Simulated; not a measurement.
**The (111) surface of fcc Ag, top plane shifted to the other hollow (bottom of the slab: a bare face, its two planes held)**

Computed with PBE (plane waves to 420 eV, PAW).

Model: 6-atom slab, 12.5 Å thick at the start with caps and adatoms (thin: gaps and levels are the slab's own), 15x15x1 mesh, Fermi-Dirac 0.1 eV, dipole correction, 2 atoms held, the rest relaxed; start symmetry kept, larger cells not searched; no spin, no spin-orbit, no U. In PBE it is, or lies within 0.01 eV a 1x1 cell of, the lowest of the 2 structures of its composition computed so far; subsurface sites and larger cells were not tried.

The work function of the top face comes out as 4.45 eV, the energy released by relaxation comes out as 0.16 eV (mostly set by the start, which had the top plane about 0.5 Å too far out, so not a property of the surface) and the cost is very roughly 3 core-minutes.
